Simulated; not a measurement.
Consider the energy change from cell B to cell A (Ti taken out). Reaction: cell B → cell A + Ti (hcp). The sign is products less reactants.

Cell A: a periodic cell of TiN (rock salt, Fm-3m) with two planar defects (grain boundaries, one of them short of a Ti atom) parallel to (221), composition Ti35N36, 27.1 Å² in cross-section and 26.1 Å long, its in-plane vectors held at the host's; metallic (partly filled levels) with PBE; spin state with PBE: run without spin, k-point mesh 7×3×1.
```yaml
crystal:
  lattice:
    - [3.00310, 0.00000, 0.00000]
    - [0.00000, 9.00909, 0.06322]
    - [0.00000, 0.18733, 26.07763]
  atoms:
    - { symbol: Ti, position: [0.00000, 0.01096, 0.02136] }
    - { symbol: Ti, position: [0.00000, 0.68996, 0.18089] }
    - { symbol: Ti, position: [0.00000, 0.24318, 0.23612] }
    - { symbol: Ti, position: [0.00000, 0.90837, 0.39561] }
    - { symbol: Ti, position: [0.00000, 0.44331, 0.46270] }
    - { symbol: N, position: [0.50000, 0.52104, 0.02045] }
    - { symbol: N, position: [0.50000, 0.08253, 0.07212] }
    - { symbol: N, position: [0.50000, 0.74145, 0.23567] }
    - { symbol: N, position: [0.50000, 0.29671, 0.29075] }
    - { symbol: N, position: [0.50000, 0.96309, 0.45250] }
    - { symbol: Ti, position: [0.50000, 0.85833, 0.09969] }
    - { symbol: Ti, position: [0.50000, 0.41231, 0.15383] }
    - { symbol: Ti, position: [0.50000, 0.62160, 0.37256] }
    - { symbol: Ti, position: [0.50000, 0.17781, 0.42805] }
    - { symbol: N, position: [0.00000, 0.80615, 0.04530] }
    - { symbol: N, position: [0.00000, 0.35869, 0.09939] }
    - { symbol: N, position: [0.00000, 0.57051, 0.31713] }
    - { symbol: N, position: [0.00000, 0.12704, 0.37020] }
    - { symbol: Ti, position: [0.50000, 0.31098, 0.05018] }
    - { symbol: Ti, position: [0.50000, 0.96671, 0.20864] }
    - { symbol: Ti, position: [0.50000, 0.51746, 0.26343] }
    - { symbol: Ti, position: [0.50000, 0.07281, 0.31626] }
    - { symbol: Ti, position: [0.50000, 0.74981, 0.47085] }
    - { symbol: N, position: [0.00000, 0.91218, 0.15496] }
    - { symbol: N, position: [0.00000, 0.46561, 0.20858] }
    - { symbol: N, position: [0.00000, 0.01852, 0.26249] }
    - { symbol: N, position: [0.00000, 0.67412, 0.42386] }
    - { symbol: N, position: [0.00000, 0.22569, 0.47363] }
    - { symbol: Ti, position: [0.00000, 0.59322, 0.07266] }
    - { symbol: Ti, position: [0.00000, 0.13330, 0.12664] }
    - { symbol: Ti, position: [0.00000, 0.79347, 0.29018] }
    - { symbol: Ti, position: [0.00000, 0.34783, 0.34590] }
    - { symbol: N, position: [0.50000, 0.63680, 0.12721] }
    - { symbol: N, position: [0.50000, 0.18903, 0.18174] }
    - { symbol: N, position: [0.50000, 0.84909, 0.34329] }
    - { symbol: N, position: [0.50000, 0.40281, 0.40231] }
    - { symbol: Ti, position: [0.50000, 0.61261, 0.66857] }
    - { symbol: Ti, position: [0.50000, 0.06014, 0.72462] }
    - { symbol: Ti, position: [0.50000, 0.38675, 0.88592] }
    - { symbol: Ti, position: [0.50000, 0.83020, 0.93621] }
    - { symbol: N, position: [0.00000, 0.79564, 0.52051] }
    - { symbol: N, position: [0.00000, 0.22537, 0.56749] }
    - { symbol: N, position: [0.00000, 0.55775, 0.72342] }
    - { symbol: N, position: [0.00000, 0.00051, 0.77896] }
    - { symbol: N, position: [0.00000, 0.33011, 0.93838] }
    - { symbol: Ti, position: [0.00000, 0.44072, 0.57709] }
    - { symbol: Ti, position: [0.00000, 0.90122, 0.64583] }
    - { symbol: Ti, position: [0.00000, 0.66154, 0.86037] }
    - { symbol: Ti, position: [0.00000, 0.11626, 0.91591] }
    - { symbol: N, position: [0.50000, 0.50406, 0.52021] }
    - { symbol: N, position: [0.50000, 0.96180, 0.58772] }
    - { symbol: N, position: [0.50000, 0.72155, 0.80506] }
    - { symbol: N, position: [0.50000, 0.16530, 0.85972] }
    - { symbol: Ti, position: [0.00000, 0.03113, 0.52097] }
    - { symbol: Ti, position: [0.00000, 0.33686, 0.69483] }
    - { symbol: Ti, position: [0.00000, 0.77929, 0.75027] }
    - { symbol: Ti, position: [0.00000, 0.22361, 0.80537] }
    - { symbol: Ti, position: [0.00000, 0.52627, 0.96578] }
    - { symbol: N, position: [0.50000, 0.39684, 0.63825] }
    - { symbol: N, position: [0.50000, 0.83858, 0.69769] }
    - { symbol: N, position: [0.50000, 0.28098, 0.75034] }
    - { symbol: N, position: [0.50000, 0.60593, 0.91538] }
    - { symbol: N, position: [0.50000, 0.04066, 0.96721] }
    - { symbol: Ti, position: [0.50000, 0.75026, 0.56989] }
    - { symbol: Ti, position: [0.50000, 0.17365, 0.61295] }
    - { symbol: Ti, position: [0.50000, 0.50003, 0.77694] }
    - { symbol: Ti, position: [0.50000, 0.94328, 0.83381] }
    - { symbol: N, position: [0.00000, 0.67015, 0.61701] }
    - { symbol: N, position: [0.00000, 0.11811, 0.67090] }
    - { symbol: N, position: [0.00000, 0.44351, 0.83085] }
    - { symbol: N, position: [0.00000, 0.88480, 0.88732] }
```

Cell B: a periodic cell of TiN (rock salt, Fm-3m) with two planar defects parallel to (221), composition Ti36N36, 27.1 Å² in cross-section and 26.7 Å long, its in-plane vectors held at the host's; metallic (partly filled levels) with PBE; spin state with PBE: run without spin, k-point mesh 7×3×1.
```yaml
crystal:
  lattice:
    - [3.00310, 0.00000, 0.00000]
    - [0.00000, 9.00931, 0.00000]
    - [0.00000, 0.00000, 26.71821]
  atoms:
    - { symbol: Ti, position: [0.00000, 0.01311, 0.02061] }
    - { symbol: Ti, position: [0.00000, 0.69917, 0.17673] }
    - { symbol: Ti, position: [0.00000, 0.25284, 0.23010] }
    - { symbol: Ti, position: [0.00000, 0.91911, 0.38866] }
    - { symbol: Ti, position: [0.00000, 0.47282, 0.43725] }
    - { symbol: N, position: [0.50000, 0.52425, 0.01981] }
    - { symbol: N, position: [0.50000, 0.08682, 0.07030] }
    - { symbol: N, position: [0.50000, 0.75307, 0.22983] }
    - { symbol: N, position: [0.50000, 0.30908, 0.28328] }
    - { symbol: N, position: [0.50000, 0.97306, 0.43985] }
    - { symbol: Ti, position: [0.50000, 0.86424, 0.09726] }
    - { symbol: Ti, position: [0.50000, 0.42003, 0.15025] }
    - { symbol: Ti, position: [0.50000, 0.64493, 0.36321] }
    - { symbol: Ti, position: [0.50000, 0.18850, 0.41780] }
    - { symbol: N, position: [0.00000, 0.80995, 0.04475] }
    - { symbol: N, position: [0.00000, 0.36408, 0.09685] }
    - { symbol: N, position: [0.00000, 0.58650, 0.30918] }
    - { symbol: N, position: [0.00000, 0.14153, 0.36293] }
    - { symbol: Ti, position: [0.50000, 0.31424, 0.04889] }
    - { symbol: Ti, position: [0.50000, 0.97695, 0.20390] }
    - { symbol: Ti, position: [0.50000, 0.53120, 0.25670] }
    - { symbol: Ti, position: [0.50000, 0.08575, 0.30992] }
    - { symbol: Ti, position: [0.50000, 0.77509, 0.46643] }
    - { symbol: N, position: [0.00000, 0.92017, 0.15123] }
    - { symbol: N, position: [0.00000, 0.47533, 0.20344] }
    - { symbol: N, position: [0.00000, 0.03142, 0.25677] }
    - { symbol: N, position: [0.00000, 0.69799, 0.41691] }
    - { symbol: N, position: [0.00000, 0.26147, 0.46761] }
    - { symbol: Ti, position: [0.00000, 0.59763, 0.07054] }
    - { symbol: Ti, position: [0.00000, 0.13977, 0.12341] }
    - { symbol: Ti, position: [0.00000, 0.80786, 0.28247] }
    - { symbol: Ti, position: [0.00000, 0.36439, 0.33657] }
    - { symbol: N, position: [0.50000, 0.64340, 0.12406] }
    - { symbol: N, position: [0.50000, 0.19824, 0.17735] }
    - { symbol: N, position: [0.50000, 0.86449, 0.33502] }
    - { symbol: N, position: [0.50000, 0.42045, 0.38960] }
    - { symbol: Ti, position: [0.50000, 0.28689, 0.52061] }
    - { symbol: Ti, position: [0.50000, 0.60083, 0.67673] }
    - { symbol: Ti, position: [0.50000, 0.04716, 0.73010] }
    - { symbol: Ti, position: [0.50000, 0.38089, 0.88866] }
    - { symbol: Ti, position: [0.50000, 0.82718, 0.93725] }
    - { symbol: N, position: [0.00000, 0.77575, 0.51981] }
    - { symbol: N, position: [0.00000, 0.21318, 0.57030] }
    - { symbol: N, position: [0.00000, 0.54693, 0.72983] }
    - { symbol: N, position: [0.00000, 0.99092, 0.78328] }
    - { symbol: N, position: [0.00000, 0.32694, 0.93985] }
    - { symbol: Ti, position: [0.00000, 0.43576, 0.59726] }
    - { symbol: Ti, position: [0.00000, 0.87997, 0.65025] }
    - { symbol: Ti, position: [0.00000, 0.65507, 0.86321] }
    - { symbol: Ti, position: [0.00000, 0.11150, 0.91780] }
    - { symbol: N, position: [0.50000, 0.49005, 0.54475] }
    - { symbol: N, position: [0.50000, 0.93592, 0.59685] }
    - { symbol: N, position: [0.50000, 0.71350, 0.80918] }
    - { symbol: N, position: [0.50000, 0.15847, 0.86293] }
    - { symbol: Ti, position: [0.00000, 0.98576, 0.54889] }
    - { symbol: Ti, position: [0.00000, 0.32305, 0.70390] }
    - { symbol: Ti, position: [0.00000, 0.76880, 0.75670] }
    - { symbol: Ti, position: [0.00000, 0.21425, 0.80992] }
    - { symbol: Ti, position: [0.00000, 0.52491, 0.96643] }
    - { symbol: N, position: [0.50000, 0.37983, 0.65123] }
    - { symbol: N, position: [0.50000, 0.82467, 0.70344] }
    - { symbol: N, position: [0.50000, 0.26858, 0.75677] }
    - { symbol: N, position: [0.50000, 0.60201, 0.91691] }
    - { symbol: N, position: [0.50000, 0.03853, 0.96761] }
    - { symbol: Ti, position: [0.50000, 0.70237, 0.57054] }
    - { symbol: Ti, position: [0.50000, 0.16023, 0.62341] }
    - { symbol: Ti, position: [0.50000, 0.49214, 0.78247] }
    - { symbol: Ti, position: [0.50000, 0.93561, 0.83657] }
    - { symbol: N, position: [0.00000, 0.65660, 0.62406] }
    - { symbol: N, position: [0.00000, 0.10176, 0.67735] }
    - { symbol: N, position: [0.00000, 0.43551, 0.83502] }
    - { symbol: N, position: [0.00000, 0.87955, 0.88960] }
```

Reference: Ti (hcp, P6₃/mmc), 2 atoms in the cell; spin state with PBE: run without spin, k-point mesh 24×24×14 on the run's own vectors. Conventional cell: a = 2.940 Å, b = 2.940 Å, c = 4.654 Å, α = 90.00°, β = 90.00°, γ = 120.00°.

Plane-wave PAW calculations with the program, its default PAW set, cutoff 420 eV, 500 eV for r2SCAN. The structures are at rest with PBE, within the held lattices; other levels are single points on them. Neutral cells; Fermi-Dirac smearing of at most 0.10 eV in the solids, energies taken to zero width. The lattices are those relaxed with PBE, so at other levels the solids can be strained, which adds to the spread. Larger cells are relaxed from a start prepared with the learned potential CHGNet, on a coarser mesh till forces fall under 0.03 eV/Å, which some starts already meet. A dispersion term (D3(BJ), or D4 for r2SCAN) was computed beside these levels and is taken off wherever the name lacks it. The PAW files were made for PBE and serve at the other functionals too. Space groups of crystals are read within 0.01 Å. No zero-point or thermal terms. Cells are local rest points, mostly with their start's symmetry. No correction for cell size. Cell A has symmetry Pm within 0.02 Å and got no random move, so less symmetric positions, which may lie lower, weren't tried. Cell B has symmetry Pmn2₁ within 0.02 Å and got no random move, so less symmetric positions, which may lie lower, weren't tried.

Give the value at the level PBE.

3.22 eV, for cell B → cell A + Ti (hcp).

What do the other levels give, and how wide is the spread?


```json
[
 {"Functional": "r2SCAN", "value (eV)": "3.10", "less PBE": "-0.12"}
]
```

The levels shown span 0.12 eV, from r2SCAN (3.10) to PBE (3.22).
